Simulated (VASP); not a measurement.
## La2O3: energy against strain

La2O3 (a-type, P-3m1, 15.946 Å³/atom and stress up to 0.14 GPa in the relaxed cell, c along z) under an equal strain ε along x and y, with z held. PBEsol in VASP (plane waves, PAW), 600 eV, 10×10×6 Γ-centred mesh, Gaussian smearing 0.05 eV; ions are relaxed, or left where forces stay under 0.02 eV/Å, within the symmetry of each cell.

Here s stands for strain and y for E less E0.

| strain (%) | E less E0 (meV/atom) |
|---|---|
| -3.00 | ? |
| -1.50 | 8.51 |
| -1.00 | 3.82 |
| -0.50 | 1.00 |
| 0.00 | 0.00 |
| 0.50 | 0.72 |
| 1.00 | 3.10 |
| 1.50 | 7.07 |

The 7 complete rows are fitted with a parabola, y against s. Least squares gives y = -0.004 - 0.4314·s + 3.4638·s². Residuals (row less fit): 0.073, -0.071, -0.078, 0.004, 0.074, 0.072, -0.072; standard error 0.090 (degrees of freedom: 4). Twice the quadratic coefficient over the volume, 2 × 3.4638 meV × 10⁴ × 0.1602 / 15.946 Å³, is the elastic constants 2(C11 + C12) = 696 ± 8 GPa (± standard error of the fit, which holds the terms cut off).

Task: Predict the withheld y at s = -3.00 from the fit, and compare with the calculation.

Result: y = -0.004 - 0.4314 × (-3.0) + 3.4638 × (-3.0)² = 32.464 meV/atom. The calculation gives 34.70 meV/atom, 2.236 meV/atom above the prediction (6.4 % of the range of y in the table). The row lies outside the fitted rows, so this is an extrapolation. From the scatter of the fitted rows alone, a prediction at this place has a standard error of 0.344 meV/atom, so the miss is 6.5 times that.

A polynomial of degree 3 through the 12 other runs of the series gives 34.67 there, so most of the miss is curvature that the fit leaves out. Rows are the converged runs of the series near zero and its far end, less any whose ions stayed unrelaxed beside relaxed ones; series whose fitted rows scatter by over a few per cent of the range, as at a crossing or softening among them, aren't shown in this form. Most that stay on the fit to the last digits aren't either.
